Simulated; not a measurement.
A periodic model of amorphous Si48N68H2 on silicon (001): the first 56 atoms (Si56) started as the crystal, and the film has two interfaces. The film was packed at random, melted and quenched on the CHGNet potential while the crystal's atoms were held, annealed with the faces free, and all was then relaxed with DFT. N atoms were pushed apart under 1.9 Å during the dynamics, to hinder bonds among them. The hot cell started wider than the set density and was brought back towards it in steps. It is the lowest in DFT energy of 4 quenches. It is a model cell: composition and starting density were chosen by hand. No dispersion term was used. The lateral cell is the crystal's; c was relaxed. The relaxation (PBE, scalar-relativistic without spin-orbit coupling (plane waves to 420 eV, PAW)) ran on the zone centre alone; on a 2×2×1 Γ-centred mesh force components of up to 0.14 eV/Å and stress components of up to 3.6 GPa stay. A PBE run seeded with moments lost them. It is one small, fast-quenched sample.

```xyz
174
Lattice="10.9397 0.0000 0.0000 0.0000 10.9397 0.0000 0.0000 0.0000 21.5788" Properties=species:S:1:pos:R:3 pbc="T T T"
Si    10.7019     2.9819     0.4914
Si     3.5467    10.5705    21.3932
Si    10.7222     7.7306     0.1311
Si     3.4272     5.5143    20.9464
Si     8.1879     2.8987     0.7452
Si     8.9380     0.9615    20.8883
Si     5.0235     8.0094    19.6286
Si     7.5333     4.9230    21.2874
Si     1.5558     4.2463     1.4750
Si     4.2407     1.8364     0.8343
Si     1.4153     9.5080     1.1192
Si     3.6921     6.3811     2.2453
Si     7.2464     6.5104     1.2740
Si     9.9990     1.3496     2.0617
Si     7.2273     8.9337     1.3141
Si     9.5168     6.7872     1.9073
Si     0.4192    10.7158     3.0072
Si     2.9041     2.7281     2.6557
Si     0.0232     5.3055     2.8933
Si     2.4923     8.2224     2.9327
Si     5.5777    10.3973     2.4258
Si     8.2855     2.5859     3.0784
Si     5.7651     5.6443     2.9564
Si     8.5149     8.4076     3.1906
Si     1.7453     1.3008     4.2251
Si     4.2268     4.0602     4.1286
Si     1.2166     6.7167     4.3076
Si     4.1835     9.4514     4.1629
Si     6.7275     1.0855     3.9762
Si     9.6170     4.0295     4.2877
Si     6.9572     7.0686     4.4015
Si     9.8031     9.7174     4.5816
Si     0.2290     2.6785     5.4450
Si     2.9202    10.7784     5.7324
Si    10.8752     8.0271     5.8195
Si     2.7816     5.4458     5.5876
Si     5.3335     2.3886     5.4644
Si     8.1351     0.1334     5.6552
Si     5.4602     8.2135     5.7557
Si     8.2581     5.4872     5.5182
Si     1.2157     4.1483     6.9981
Si     4.2045     1.1456     7.3085
Si     1.7258     9.0084     6.9430
Si     3.6424     7.2395     6.9482
Si     6.6198     4.0982     6.3875
Si     9.6569     1.6257     6.8066
Si     6.7770     9.6659     7.0768
Si     9.7115     6.3822     7.1255
Si     0.3340    10.2883     8.5736
Si     3.2519     2.6852     8.8711
Si     0.9313     6.4276     8.8900
Si     3.4678     6.3580     9.9831
Si     5.1388    10.3419     8.7321
Si     8.3270     3.3588     7.7436
Si     5.4050     5.0729     8.1332
Si     8.2355     9.5161     8.8928
Si     6.0516     7.7266    13.3909
Si     1.9492     0.2466    17.4821
Si     3.5473     3.1494    14.9658
Si     9.5687     6.1807    19.2468
Si     8.7442     0.8389     9.2866
Si     8.3283     5.1575     9.3001
Si     0.3331     5.5554    16.6086
Si     4.1994     1.2425    16.7227
Si     5.4790     4.3020    10.4255
Si     0.8140     2.3784    13.1830
Si     3.6166     9.7313    18.4537
Si     1.3406     0.2079    14.5109
Si     9.0974    10.7353    18.4033
Si     3.0740     7.0166    16.9797
Si     6.3425    10.6102    17.0480
Si     4.0382     5.3979    12.8691
Si     7.7115     8.9400    15.0219
Si     4.2489     8.5816    11.7642
Si     4.4631     4.2713    17.4622
Si     1.3388     7.5016    19.9769
Si     7.5586     4.9780    17.4924
Si     6.1481     0.1959    14.1749
Si     7.9027     2.8302    10.6929
Si     9.1904     0.7205    14.4508
Si     5.6638     5.0223    19.9116
Si    10.1108     4.5420    12.0888
Si     1.6726     3.7087    10.2451
Si     3.4416     0.2278    12.9816
Si     0.4151     7.6739    15.4093
Si     5.4936     2.6591    12.8880
Si     8.7551     5.9931    14.6310
Si     3.4601     2.6255    19.5489
Si     1.6912     4.8380    18.7911
Si    10.3657     9.5495    16.2109
Si     0.6094     1.7296    18.9842
Si     6.7267     9.4418    10.6402
Si     7.8278     0.1360    11.9000
Si     7.8803     8.1792    17.9006
Si     5.9646     4.7141    14.7582
Si     8.1286     8.8504    20.5851
Si     1.3177     4.0641    14.9144
Si     8.1726     3.4512    14.6220
Si     2.9549     9.7514    10.0196
Si     1.6167     5.9272    13.4036
Si     8.9397     3.2584    19.6239
Si     3.0449     8.3454    14.5456
Si     8.6713     1.9481    17.1875
Si    10.0580     7.6444     9.8212
N      5.0327     0.9805    13.1135
N     10.1364     6.4065    15.5543
N      8.7348     0.8694     0.9626
N      4.3947     5.4450    11.1604
N     10.4433     2.1299    20.4149
N      4.8112    10.7880    17.8327
N      1.3423     7.0134    16.7354
N      8.8963     4.3331    10.7971
N      4.1758     4.0760    20.2739
N      6.2686     3.0802    11.3638
N      4.0926     9.4270    20.2124
N      9.4793     7.6571    20.3304
N     10.0399     1.2888    18.0786
N      5.7529     0.6578    15.7557
N      1.9194     5.5011     9.9627
N     10.2153     0.7969     8.2800
N      9.1404     4.5172    13.6288
N      6.5941     3.2339    14.0759
N      7.8537     2.2867    20.5530
N      5.9394     4.9703    18.1725
N      9.4900     9.1885    17.7278
N      3.6238    10.2070    11.5681
N      4.2059     7.9947    13.3487
N      5.9703     8.2325    11.6145
N      9.9728     9.1763     9.0058
N      2.7364    10.0945    14.2755
N      6.4091     9.4343    14.0356
N      6.8544     8.4172    19.3957
N      9.1151    10.0526    15.0958
N      7.8164     2.2915     9.0304
N      8.8570    10.4093    20.0814
N      2.2126     1.3786    13.4059
N      0.0136     5.3309    18.3440
N      4.6917     4.2952    15.7908
N      0.5083     3.3209    11.6888
N      8.4398     3.5015    17.9472
N      4.8174     6.5127    20.5023
N      3.9910     8.0087    18.1512
N      1.6490     3.2926     8.4629
N      8.7339     1.2805    11.0428
N      5.5759     5.9747    13.6736
N      0.7829    10.7219    16.1834
N      8.9851     6.6622     8.7437
N      7.7400     0.7539    13.4780
N      0.1611     5.9354    12.3740
N      7.8394     7.3992    14.1915
N      4.2677     2.5934    17.9798
N      6.6105     5.2105     9.4560
N      2.9385     5.3898     1.0344
N      8.3661     6.4762    17.9778
N      8.8763     2.1381    15.4871
N      1.9657     5.8672    20.1485
N      1.5390    10.5233     9.7002
N      4.6247     3.7450     8.9967
N     10.7805     0.9446    13.7868
N      7.7257     0.5457    17.6441
N      0.2098     5.4396     7.6201
N      1.7558     3.1170    19.1309
N      3.2519     8.0107    10.4567
N      7.5991     4.9161    15.6715
N      4.2560     6.3979     8.3837
N      6.9718     8.9339    16.6441
N      3.0428     5.2972    17.6784
N      4.1035     3.6381    13.2726
N      1.5202     7.5735    14.0635
N      4.5822     0.1388     1.1542
N      3.4990     1.3750    20.8290
N      8.9917     4.8796    20.2332
H     10.8771     6.8301    11.9164
H      5.4783     2.6660     0.7072
```

Cut-offs for bonds: Si-Si 2.60 Å, Si-N 2.18 Å, Si-H 1.70 Å, N-N 1.70 Å, N-H 1.22 Å, H-H 0.90 Å. Two cations that share two anions don't count as bonded, nor two that share one unless they lie closer than Si-Si 2.38 Å. Bonds from atoms of the crystal to atoms of the film: 48 Si-N, 8 Si-Si, 1 Si-H.

At PBE the highest filled and lowest empty level of the cell lie 0.34 eV apart on a 2×2×1 Γ-centred mesh and 0.41 eV at the zone centre alone. Single points at the zone centre follow on the same geometry (r2SCAN at 500 eV). Shares are charges in the atoms' smoothed Voronoi cells, summed over 1 Å slices within the crystal's planes.

### Question
What gap do r2SCAN give at the zone centre, and where do the two edge levels lie?

### Answer

```json
[
 {"functional": "PBE", "gap at the zone centre (eV)": "0.41", "share of the highest filled level in the crystal's slices": "0.75", "share of the lowest empty level there": "0.99"},
 {"functional": "r2SCAN", "gap at the zone centre (eV)": "0.49", "share of the highest filled level in the crystal's slices": "0.67", "share of the lowest empty level there": "0.99"}
]
```
At r2SCAN the highest filled level lies across crystal and interface and the lowest empty one in the crystal.
